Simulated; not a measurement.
Starting structure for the (115) surface of silicon, 2 pairs of surface atoms bonded, SH on every dangling bond (bottom of the slab: built like the top, H on every dangling bond, free).

```yaml
crystal:
  lattice:
    - [7.73575, 0.00000, 0.00000]
    - [1.93394, 10.04903, 0.00000]
    - [0.00000, 0.00000, 32.50000]
  atoms:
    - { symbol: Si, position: [0.10077, 0.00000, 0.29453] }
    - { symbol: Si, position: [0.39923, 0.00000, 0.29453] }
    - { symbol: Si, position: [0.44444, 0.22222, 0.31882] }
    - { symbol: Si, position: [0.94444, 0.22222, 0.31882] }
    - { symbol: Si, position: [0.19336, 0.62963, 0.32692] }
    - { symbol: Si, position: [0.49182, 0.62963, 0.32692] }
    - { symbol: Si, position: [0.53704, 0.85185, 0.35122] }
    - { symbol: Si, position: [0.03704, 0.85185, 0.35122] }
    - { symbol: Si, position: [0.18519, 0.25926, 0.35931] }
    - { symbol: Si, position: [0.68519, 0.25926, 0.35931] }
    - { symbol: Si, position: [0.62963, 0.48148, 0.38361] }
    - { symbol: Si, position: [0.12963, 0.48148, 0.38361] }
    - { symbol: Si, position: [0.27778, 0.88889, 0.39170] }
    - { symbol: Si, position: [0.77778, 0.88889, 0.39170] }
    - { symbol: Si, position: [0.72222, 0.11111, 0.41600] }
    - { symbol: Si, position: [0.22222, 0.11111, 0.41600] }
    - { symbol: Si, position: [0.37037, 0.51852, 0.42410] }
    - { symbol: Si, position: [0.87037, 0.51852, 0.42410] }
    - { symbol: Si, position: [0.81481, 0.74074, 0.44839] }
    - { symbol: Si, position: [0.31481, 0.74074, 0.44839] }
    - { symbol: Si, position: [0.46296, 0.14815, 0.45649] }
    - { symbol: Si, position: [0.96296, 0.14815, 0.45649] }
    - { symbol: Si, position: [0.90741, 0.37037, 0.48078] }
    - { symbol: Si, position: [0.40741, 0.37037, 0.48078] }
    - { symbol: Si, position: [0.55556, 0.77778, 0.48888] }
    - { symbol: Si, position: [0.05556, 0.77778, 0.48888] }
    - { symbol: Si, position: [0.00000, 0.00000, 0.51317] }
    - { symbol: Si, position: [0.50000, 0.00000, 0.51317] }
    - { symbol: Si, position: [0.64815, 0.40741, 0.52127] }
    - { symbol: Si, position: [0.14815, 0.40741, 0.52127] }
    - { symbol: Si, position: [0.09259, 0.62963, 0.54556] }
    - { symbol: Si, position: [0.59259, 0.62963, 0.54556] }
    - { symbol: Si, position: [0.74074, 0.03704, 0.55366] }
    - { symbol: Si, position: [0.24074, 0.03704, 0.55366] }
    - { symbol: Si, position: [0.18519, 0.25926, 0.57795] }
    - { symbol: Si, position: [0.68519, 0.25926, 0.57795] }
    - { symbol: Si, position: [0.83333, 0.66667, 0.58605] }
    - { symbol: Si, position: [0.33333, 0.66667, 0.58605] }
    - { symbol: Si, position: [0.27778, 0.88889, 0.61034] }
    - { symbol: Si, position: [0.77778, 0.88889, 0.61034] }
    - { symbol: Si, position: [0.92593, 0.29630, 0.61844] }
    - { symbol: Si, position: [0.42593, 0.29630, 0.61844] }
    - { symbol: Si, position: [0.26960, 0.51852, 0.64273] }
    - { symbol: Si, position: [0.97114, 0.51852, 0.64273] }
    - { symbol: Si, position: [0.01852, 0.92593, 0.65083] }
    - { symbol: Si, position: [0.51852, 0.92593, 0.65083] }
    - { symbol: Si, position: [0.36219, 0.14815, 0.67512] }
    - { symbol: Si, position: [0.06373, 0.14815, 0.67512] }
    - { symbol: H, position: [0.05354, 0.97582, 0.25144] }
    - { symbol: H, position: [0.45856, 0.97582, 0.25144] }
    - { symbol: H, position: [0.42130, 0.31479, 0.28341] }
    - { symbol: H, position: [0.92130, 0.31479, 0.28341] }
    - { symbol: H, position: [0.14613, 0.60545, 0.28383] }
    - { symbol: H, position: [0.55115, 0.60545, 0.28383] }
    - { symbol: S, position: [0.31612, 0.54233, 0.70759] }
    - { symbol: H, position: [0.17967, 0.64002, 0.71560] }
    - { symbol: S, position: [0.91272, 0.54233, 0.70759] }
    - { symbol: H, position: [0.00953, 0.63393, 0.71617] }
    - { symbol: S, position: [0.04224, 0.83105, 0.71047] }
    - { symbol: H, position: [0.01809, 0.94011, 0.73391] }
    - { symbol: S, position: [0.54224, 0.83105, 0.71047] }
    - { symbol: H, position: [0.51809, 0.94011, 0.73391] }
    - { symbol: S, position: [0.40871, 0.17196, 0.73998] }
    - { symbol: H, position: [0.27226, 0.26965, 0.74799] }
    - { symbol: S, position: [0.00531, 0.17196, 0.73998] }
    - { symbol: H, position: [0.10212, 0.26356, 0.74856] }
```

Method: PBE (plane waves to 420 eV, PAW).

Model: 66-atom slab, 16.2 Å thick at the start with caps and adatoms, 4x3x1 mesh, Fermi-Dirac 0.025 eV, dipole correction, 8 atoms held, the rest relaxed; no symmetry held; no spin, no spin-orbit, no U. Held atoms (counted from 1): 21, 22, 23, 24, 25, 26, 27, 28.

Task: Which atoms move most when this structure relaxes, how far, and what energy is gained?

Result: the energy falls by 4.14 eV; like top atoms buckled by 0.6 Å. It is one candidate, not shown to be the stable structure of the face. Moves over a fifth of the largest (Å, atoms counted from 1):

| atom | Δx | Δy | Δz |
|---|---|---|---|
| H58 | -2.00 | 0.19 | -0.66 |
| H64 | 1.28 | 0.53 | -0.73 |
| H62 | 1.11 | -0.53 | -0.46 |
| H66 | 0.29 | -0.68 | -0.13 |
| S63 | 0.49 | 0.14 | -0.34 |
| S55 | 0.45 | 0.00 | -0.29 |
| S57 | -0.40 | -0.08 | -0.21 |
| H56 | 0.40 | -0.06 | -0.16 |

Path of the relaxation:

```json
[
 {"step": "1", "E − E_final (eV)": "4.141", "largest force component (eV/Å)": "2.116"},
 {"step": "4", "E − E_final (eV)": "0.449", "largest force component (eV/Å)": "0.263"},
 {"step": "7", "E − E_final (eV)": "0.250", "largest force component (eV/Å)": "0.244"},
 {"step": "10", "E − E_final (eV)": "0.158", "largest force component (eV/Å)": "0.231"},
 {"step": "12", "E − E_final (eV)": "0.107", "largest force component (eV/Å)": "0.289"},
 {"step": "15", "E − E_final (eV)": "0.036", "largest force component (eV/Å)": "0.480"},
 {"step": "18", "E − E_final (eV)": "0.003", "largest force component (eV/Å)": "0.030"},
 {"step": "21", "E − E_final (eV)": "0.000", "largest force component (eV/Å)": "0.008"}
]
```
